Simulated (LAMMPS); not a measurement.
Impacts of C atoms on a fresh (001) slab of Si (diamond structure) at 300 K, 7° from the normal (azimuth 22°), up to 40 at each energy; slab depth and time followed grow with the energy.

Method: classical MD, pair style tersoff/zbl, file SiC.tersoff.zbl; code LAMMPS.

```json
[
 {"energy (eV)": "20", "mean depth of stopped ions": "2.9 ± 0.5 Å", "reflected": "6 of 40", "sputter yield": "0 atoms/ion", "vacant sites below 4 Å": "0.07 ± 0.04"},
 {"energy (eV)": "50", "mean depth of stopped ions": "3.9 ± 0.8 Å", "reflected": "9 of 40", "sputter yield": "0.03 ± 0.02 atoms/ion", "vacant sites below 4 Å": "0.20 ± 0.06"},
 {"energy (eV)": "100", "mean depth of stopped ions": "6 ± 1 Å", "reflected": "9 of 40", "sputter yield": "0.03 ± 0.02 atoms/ion", "vacant sites below 4 Å": "1.1 ± 0.1"},
 {"energy (eV)": "200", "mean depth of stopped ions": "11 ± 1 Å", "reflected": "4 of 40", "sputter yield": "0.20 ± 0.07 atoms/ion", "vacant sites below 4 Å": "3.5 ± 0.2"},
 {"energy (eV)": "300", "mean depth of stopped ions": "20 ± 2 Å", "reflected": "2 of 40", "sputter yield": "0.3 ± 0.1 atoms/ion", "vacant sites below 4 Å": "5.2 ± 0.3"}
]
```

Caution: no electronic stopping, which lengthens ranges.

Caution: depths under zero lie above the old surface, the extra atoms can include the ion, and sites are counted after a short relaxation.

Caution: the (001) face starts bulk-cut, without dimer rows.

Caution (3 of the 5 rows): some ions came near the held bottom, so the tail is cut.

The ± values are statistical; the model's systematic error is not in them.
